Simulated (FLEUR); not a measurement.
Input and output of a self-consistent single point for CaF2 (I4mm, 3 atoms in the cell) (FLEUR)

Method of the run: PBE, all-electron FLAPW (FLEUR), scalar-relativistic valence run with FLEUR.

This input was run:

Input of the input generator:

```
CaF2 crystal
&input film=f /
0.0000000000 2.7436500000 2.7436500000
2.7436500000 0.0000000000 2.7436500000
2.7436500000 2.7436500000 0.0000000000
1.8897261246
1.0 1.0 1.0

3
20 0.0091120000 0.0091120000 -0.0091120000
9 0.2500000000 0.2500000000 0.2500000000
9 0.7500000000 0.7500000000 0.7500000000

&comp jspins=1 /
&kpt div1=4 div2=4 div3=4 gamma=t /
&end /
```

```xml
<?xml version="1.0" encoding="UTF-8" standalone="no"?>
<fleurInput fleurInputVersion="0.39">
   <comment>
      CaF2 crystal                                                                                        
   </comment>
   <calculationSetup>
      <cutoffs Kmax="4.0" Gmax="12.0" GmaxXC="12.0" numbands="0"/>
      <scfLoop itmax="80" minDistance="0.00001" maxIterBroyd="15" imix="Anderson" alpha="0.05" precondParam="0.0" spinf="2.0"/>
      <coreElectrons ctail="T" frcor="F" kcrel="0" coretail_lmax="0"/>
      <xcFunctional name="pbe" relativisticCorrections="F"/>
      <magnetism jspins="1"/>
      <soc l_soc="F" theta="0.0" phi="0.0" spav="F"/>
      <expertModes spex="0" secvar="F"/>
      <geometryOptimization l_f="T" forcealpha="1.0" forcemix="BFGS" epsdisp="0.00001" epsforce="0.00001"/>
      <ldaU l_linMix="F" mixParam="0.05" spinf="1.0"/>
   </calculationSetup>
   <cell>
      <bzIntegration valenceElectrons="24.0" mode="hist" fermiSmearingEnergy="0.00073499">
         <kPointListSelection listName="default-1"/>
         <!-- k-points included here -->
         <xi:include xmlns:xi="http://www.w3.org/2001/XInclude" href="kpts.xml"> </xi:include>
      </bzIntegration>
      <!-- symmetry operations included here -->
      <xi:include xmlns:xi="http://www.w3.org/2001/XInclude" href="sym.xml"> </xi:include>
      <bulkLattice scale="1.0">
         <bravaisMatrix>
            <row-1>    0.0000000000000000     5.1847470817587897     5.1847470817587897</row-1>
            <row-2>    5.1847470817587897     0.0000000000000000     5.1847470817587897</row-2>
            <row-3>    5.1847470817587897     5.1847470817587897     0.0000000000000000</row-3>
         </bravaisMatrix>
      </bulkLattice>
   </cell>
   <atomSpecies>
      <species name="Calcium (Ca)" element="Ca" atomicNumber="20">
         <mtSphere radius="2.64" gridPoints="913" logIncrement="0.013"/>
         <atomicCutoffs lmax="10" lnonsphr="8"/>
         <electronConfig flipSpins="F">
            <coreConfig>(1s1/2) (2s1/2) (2p1/2) (2p3/2)</coreConfig>
            <valenceConfig>(3s1/2) (3p1/2) (3p3/2) (4s1/2)</valenceConfig>
         </electronConfig>
         <energyParameters s="4" p="4" d="3" f="4"/>
         <lo type="SCLO" l="0" n="3" eDeriv="0"/>
         <lo type="SCLO" l="1" n="3" eDeriv="0"/>
      </species>
      <species name="Fluorine (F)" element="F" atomicNumber="9">
         <mtSphere radius="1.49" gridPoints="517" logIncrement="0.021"/>
         <atomicCutoffs lmax="6" lnonsphr="4"/>
         <electronConfig flipSpins="F">
            <coreConfig>(1s1/2)</coreConfig>
            <valenceConfig>(2s1/2) (2p1/2) (2p3/2)</valenceConfig>
            <stateOccupation state="(2p1/2)" spinUp="0.8333333333333" spinDown="0.8333333333333"/>
            <stateOccupation state="(2p3/2)" spinUp="1.6666666666667" spinDown="1.6666666666667"/>
         </electronConfig>
         <energyParameters s="2" p="2" d="3" f="4"/>
      </species>
   </atomSpecies>
   <atomGroups>
      <atomGroup species="Calcium (Ca)">
         <relPos label="                   1">.0091120000 .0091120000 -.0091120000</relPos>
         <force calculate="T" relaxXYZ="TTT"/>
      </atomGroup>
      <atomGroup species="Fluorine (F)">
         <relPos label="                   2">1.000/4.000 1.000/4.000 1.000/4.000</relPos>
         <relPos label="                   3">-1.000/4.000 -1.000/4.000 -1.000/4.000</relPos>
         <force calculate="T" relaxXYZ="TTT"/>
      </atomGroup>
   </atomGroups>
   <output dos="F" band="F" slice="F">
      <checks vchk="F" cdinf="F"/>
      <bandDOS minEnergy="-.5*Htr" maxEnergy="0.5*Htr" sigma="0.015" storeEVData="T"/>
      <vacuumDOS vacdos="F" integ="F" star="F" nstars="0" locx1="0.0" locy1="0.0" locx2="0.0" locy2="0.0" nstm="0" tworkf="0.0"/>
      <unfoldingBand unfoldBand="F" supercellX="1" supercellY="1" supercellZ="1"/>
      <plotting iplot="0" polar="F">
         <plot TwoD="T" vec1="  1.0  0.0  0.0" vec2="  0.0  1.0  0.0" vec3="  0.0  0.0  1.0" zero="  0.0  0.0  0.0" file="plot"/>
      </plotting>
      <chargeDensitySlicing numkpt="0" minEigenval="0.0" maxEigenval="0.0" nnne="0" pallst="F"/>
      <specialOutput eonly="F"/>
      <magneticCircularDichroism mcd="F" energyLo="-10.0" energyUp="0.0"/>
   </output>
  <!-- We include the file relax.xml here to enable relaxations (see documentation) -->
  <xi:include xmlns:xi="http://www.w3.org/2001/XInclude" href="relax.xml"> <xi:fallback/> </xi:include>
</fleurInput>
```

Output, abridged:

```
      Welcome to FLEUR        (www.flapw.de)
      MaX-Release 8.1          (www.max-centre.eu)

 ========== k-point set info ==========
 Selected k-point list: default-1
 k-point list type: mesh
 4 x 4 x 4
 Number of k points: 13

 ------------Calculation Setup---------------------------
 Number of basis functions:          326
 Iteration:     1   Distance:      13.34333894 me/bohr^3
 Iteration:     2   Distance:      11.57324538 me/bohr^3
 Iteration:     3   Distance:       5.51133706 me/bohr^3
 Iteration:     4   Distance:       4.02989005 me/bohr^3
 Iteration:     5   Distance:       0.70273353 me/bohr^3
 Iteration:     6   Distance:       0.37679025 me/bohr^3
   [... 6 lines left out ...]
 Iteration:    13   Distance:       0.00010902 me/bohr^3
 Iteration:    14   Distance:       0.00006960 me/bohr^3
 Iteration:    15   Distance:       0.00001858 me/bohr^3
 Iteration:    16   Distance:       0.00001604 me/bohr^3
 Iteration:    17   Distance:       0.00000821 me/bohr^3
 Reset of history

 Run finished successfully
 Stop message:
   Structural relaxation: new displacements generated

[file out, last iteration]
             iter=     18
          p o t e n t i a l   g e n e r a t o r
[...]
          integral of pseudo charge density inside the slab=        0.000000   0.000000
     coulomb potential in the interstitial region:
          density-coulomb potential integrals
          total density-coulomb potenti    -1306.2394799915
          density-effective potential integrals for spin  1
          total density-effective poten   -1.3799534228E+03
          charge density-energy density integrals
          total charge density-energy d   -5.7064698981E+01
 Updated energy parameters for spin:           1
  Atom    1 4s branch from -1.26 to  1.92 htr. ; e_l =  0.2233
  Atom    1 4p branch from -0.52 to  2.35 htr. ; e_l =  0.3290
  Atom    1 3d branch from -9.99 to  0.60 htr. ; e_l =  0.3286
  Atom    1 4f branch from -9.99 to  2.54 htr. ; e_l =  0.5924
  Atom    1 3s branch from-14.78 to -1.26 htr. ; e_l(l -1.2906
  Atom    1 3p branch from-11.85 to -0.52 htr. ; e_l(l -0.5928
  Atom    2 2s branch from-23.92 to  0.02 htr. ; e_l = -0.7164
  Atom    2 2p branch from -9.99 to  0.69 htr. ; e_l = -0.0814
  Atom    2 3d branch from -9.99 to  5.34 htr. ; e_l =  0.3022
  Atom    2 4f branch from -9.99 to  9.38 htr. ; e_l =  0.4625
[...]
 fermi energy and band-weighting factors:
at   0.00000   0.00000   0.00000   k-weight:    0.015625
   19 eigenvalues :
   -1.292163   -0.702879   -0.676066   -0.591356   -0.591356   -0.591272   -0.043962   -0.043940
   -0.043940    0.020787    0.020893    0.020893    0.302274    0.370407    0.370855    0.443135
    0.443135    0.443567    0.655468
   [... 2 blocks of this kind left out ...]

[...]
FERMIE:
          first approx. to ef    (T=0)  :   0.032009 htr   (energy of the highest occ. eigenvalue)
          number of occ. states  (T=0)  :        156
          first approx. to seigv (T=0)  :  -9.023005 htr
          sum of weights of occ. states :  12.000000
          sum of semicore charge        :   0.000000 e
FERHIS:  Fermi-Energy by histogram:
          bandgap                     :   0.270265 htr
          charge neutrality (T=0)     :   0.000000    (zero if the highest occ. eigenvalue is "entirely" occupied)
          no eigenvalues within 8 tkb of ef reverts to the t=0 k method.
          number of occ. states       :       156
          sum of the valence weights  :   12.000000
          entropy         :   0.000000 *kb htr/K =   0.00000 htr/K
          sum of val. single particle energies:        -9.0230053026 htr
 Direct bandgap for spin            1 :   0.28138025004499978       Htr
 at k-point            1  with k-vector    0.0000000000000000        0.0000000000000000        0.0000000000000000
          valence density: spin= 1
[...]
     l-like charge
     atom     s        p        d        f        total
 -->  1    2.07872  6.03001  0.29892  0.05972    8.49694
 -->  2    1.68615  4.27144  0.00141  0.00020    5.95925
          total charge for spin  1=   24.000000
          interst. charge =       3.584562
          mt charge=              8.496936    5.959251
          total charge  =   24.000000
          z= 20.     r(1)=  0.187331E-04     dx= 0.013000     m.t.index= 913
               n    l     j    energy       weight
               1.   0.   0.5 -144.6758      2.0000
               2.   0.   0.5  -14.7797      2.0000
               2.   1.   0.5  -11.9438      2.0000
               2.   1.   1.5  -11.8083      4.0000
          atom type    1  (spin 1)
          kinetic energy=  0.640935483030E+03     sum of the eigenvalues= -0.390031657216E+03
          0.00000000  electrons lost from core.
          z=  9.     r(1)=  0.293205E-04     dx= 0.021000     m.t.index= 517
               n    l     j    energy       weight
               1.   0.   0.5  -23.9249      2.0000
          atom type    2  (spin 1)
          kinetic energy=  0.744806328872E+02     sum of the eigenvalues= -0.478497893586E+02
          0.00000004  electrons lost from core.
          total charge for spin  1=   38.000000
          interst. charge =       3.584562
          mt charge=             18.496936    7.959251
          total charge  =   38.000000
          zc=    38.000000     qfix=    1.000000
     t o t a l  e n e r g y
          sum of eigenvalues =              -494.7542412360
          density-coulomb potential int    -1306.2394799915
          density-effective potential i    -1379.9534227981
          charge density-ex.-corr.energ      -57.0646989809
          el.-nucl. inter. diff. m.t.        805.1394643564
          Madelung term for atom type:        -7.4668570024
          el.-nucl. inter. diff. m.t.        234.9528911601
          Madelung term for atom type:        -7.8660733211
 ---->    total energy=                     -880.4105432546 htr
 ---->    (input%tkb*entropy) TS=              0.0000000000 htr
 ---->    free energy=                      -880.4105432546 htr
      extrapolation for T->0
 ---->    total electron energy=            -880.4105432546 htr
 ***** TOTAL FORCES ON ATOMS *****
 TOTAL FORCE FOR ATOM TYPE=  1  X=  0.000   Y=  0.000   Z=  0.094
                       FX_TOT= 0.000000 FY_TOT= 0.000000 FZ_TOT=-0.004899
 TOTAL FORCE FOR ATOM TYPE=  2  X=  2.592   Y=  2.592   Z=  2.592
                       FX_TOT= 0.000000 FY_TOT= 0.000000 FZ_TOT= 0.002349
```

The run converged in 17 iterations. FLEUR gives forces in its relaxation mode, with a further iteration, so its stop message speaks of a relaxation.

The starting cell has typed, rounded lattice constants, without a prior relaxation at this level. Its lattice was rescaled by up to half a per cent. One atom was moved a little off its site on purpose. Values depend on the basis (sphere radii, cutoffs, local orbitals), which need not be converged.

Cost on one core of a shared machine: roughly 40 s.
